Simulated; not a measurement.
**BeSe under a change: uniaxial strain ε_zz = −0.50 %**

The parent structure is BeSe in the zinc blende structure (space group F-43m, No. 216; a = 5.082 Å). Axes: x, y, z lie along the cube axes.

Now apply this change: the cell is compressed by 0.50 % along z with no lateral relaxation, atoms relaxed at fixed cell.

All numbers come from plane-wave PAW DFT at the LDA level (unnamed code 420 eV), scalar-relativistic without spin-orbit coupling. Settings: 11×11×11 k-points, 0.05 eV Fermi–Dirac smearing.

```csv
quantity,base,changed,shift
volume per atom,16.40 Å³,16.32 Å³,-0.08 Å³
space group,F-43m (No. 216),I-4m2 (No. 119),–
shortest interatomic distance,2.200 Å,2.197 Å,-0.0037 Å
energy relative to the base (free energy F),0 meV/atom,+0.2 meV/atom,+0.2 meV/atom
"pressure (mean of the normal stresses, compression positive)",-0.01 GPa,0.42 GPa,+0.424 GPa
band gap,2.40 eV,2.35 eV,-0.05 eV
gap character,–,"indirect, Γ → M",–
smallest direct gap,4.43 eV,4.45 eV,+0.02 eV
electron mass,"0.83 mₑ along k, 0.26 mₑ across (at X)","0.82 mₑ along k, 0.26 mₑ across (at M, the base's X along [001])",–
hole mass,–,"0.24 mₑ along z, 0.44 mₑ across (at Γ)",–
"valence-band top at Γ (three highest levels, from the VBM)","0.00, 0.00, 0.00 eV","0.00, -0.03, -0.03 eV",–
"valley order (the lowest conduction-band minima on the path, energy above the VBM, named in the base's zone)",X along ⟨100⟩ 2.40 eV,X along [001] 2.35 eV; X along [100] 2.38 eV,–
"stress (xx, yy, zz, yz, xz, xy; compression positive)",–,"(0.28, 0.28, 0.69, 0.00, 0.00, 0.00) GPa",–
```

Final structure:

```xyz
2
Lattice="0.0000 2.5408 2.5281 2.5408 0.0000 2.5281 2.5408 2.5408 0.0000" Properties=species:S:1:pos:R:3 pbc="T T T"
Be     0.0000     0.0000     0.0000
Se     1.2704     1.2704     1.2641
```

Effective masses come from finite differences of ±0.01 Å⁻¹. Along k means along the line from Γ to the band edge. Stability against distortions was not tested. Labels are those of the standard path for the cell's own space group.
